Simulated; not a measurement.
Model: C(111) 1x1 surface, 12 top atoms, 3 bilayers, bottom bilayer H-capped and fixed, every top atom capped by H; cell 7.5 x 8.7 Å; about 5 Å thick over the host's atoms, 36 atoms held. These are PBE-D3(BJ) (plane waves to 420 eV, PAW) values and carry that method's errors. k mesh 2 x 1 x 1. Some slab states were started with spin and the others were run without it. Slab thickness, cell and mesh are as stated and are not converged limits. All energies are electronic energies at 0 K, without vibrations. Each state was relaxed from one prepared geometry.

One F a cell is brought to C(111):H. Relaxed result near the molecule:

```csv
atom,x (Å),y (Å),z (Å)
H(15),1.249,2.169,7.824
H(30),-0.008,4.349,7.824
H(31),1.257,6.540,7.823
H(47),3.781,2.169,7.824
C(48),2.515,4.353,6.611
H(62),2.505,4.354,8.361
H(63),3.773,6.540,7.823
H(94),5.037,4.349,7.824
F(d0),2.495,4.356,9.342
```

Task: What is the energy change on arrival against the free F and the slab before, and how much of it is dispersion?

Result: -2.28 eV (negative: energy is released); the D3 term gives -0.07 eV of it, the free F being spin-polarised. Bond formed: H(62)-F(d0) 0.98 Å. The F has pulled H(62) off C(48), which leaves an HF molecule over a bare surface carbon, so the energy is mainly that of H abstraction, not of F bonding to the surface.
